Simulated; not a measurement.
Take BP in the zinc blende structure (space group F-43m, No. 216; a = 4.5202 Å) as the base. Axes: x, y, z lie along the cube axes.

The change: the symmetric strain tensor [0.0135 -0.0129 -0.0030; -0.0129 0.0035 0.0135; -0.0030 0.0135 -0.0026]; the atoms relax in the strained cell.

Levels (PAW): PBEsol (420 eV, no spin-orbit coupling); PBEsol+SOC (420 eV, spin-orbit coupling included).

The geometry is relaxed with PBEsol.

- PBEsol smallest direct gap: 2.81 eV
- PBEsol lowest conduction level above the VBM at special points: V 0.81 eV; T 0.98 eV; U 1.03 eV; Γ 2.81 eV
- PBEsol gap character: indirect, Γ → Γ–V (89 % along)
- PBEsol pressure: -2.20 GPa

Problem. What does PBEsol+SOC give at this geometry for the smallest direct gap, lowest conduction level above the VBM at special points, gap character and pressure?

Solution. The smallest direct gap hardly moves (2.81 eV against 2.80 eV); the lowest conduction level above the VBM at special points goes from V 0.81 eV; T 0.98 eV; U 1.03 eV; Γ 2.81 eV to V 0.81 eV; T 0.98 eV; U 1.03 eV; Γ 2.80 eV; the gap character is still indirect, Γ → Γ–V (89 % along); the pressure remains -2.20 GPa.

Single points use the geometry relaxed with PBEsol. Differences between runs with and without spin-orbit coupling are approximate. No phonon test of stability was made. k-point labels follow each cell's own Brillouin zone.
